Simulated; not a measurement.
The slab is MgO(100), 3x3 primitive surface cells, 3 layers, lowest layer fixed; cell 8.9 x 8.9 Å; about 4 Å thick over the host's atoms, 18 atoms held. The numbers are results of PBE-D3(BJ) (plane waves to 420 eV, PAW), not measurements. Sampling: 1x1x1 k points. The slab states were run without spin polarisation. Results hold for this slab, coverage and mesh. All energies are electronic energies at 0 K, without vibrations. Each state was relaxed from one prepared geometry.

One H2 a cell is brought to MgO(100). Relaxed result near the molecule:

```
atom    x (Å)  y (Å)  z (Å)
-----  ------  -----  -----
O(1)    1.494  1.478  5.290
Mg(6)   0.005  2.968  5.249
O(43)  -1.483  4.456  5.290
H(a0)   0.329  2.618  7.724
H(a1)  -0.179  3.174  7.789
```

**Question.** What is the adsorption energy against the free H2 and the slab before, and how much of it is dispersion?

**Answer.** -0.11 eV (negative: bound); the D3 term gives -0.10 eV of it. Its closest contacts to the rest of the cell: H(a0)...Mg(6) 2.52 Å, H(a1)...Mg(6) 2.55 Å, H(a0)...O(1) 2.93 Å.
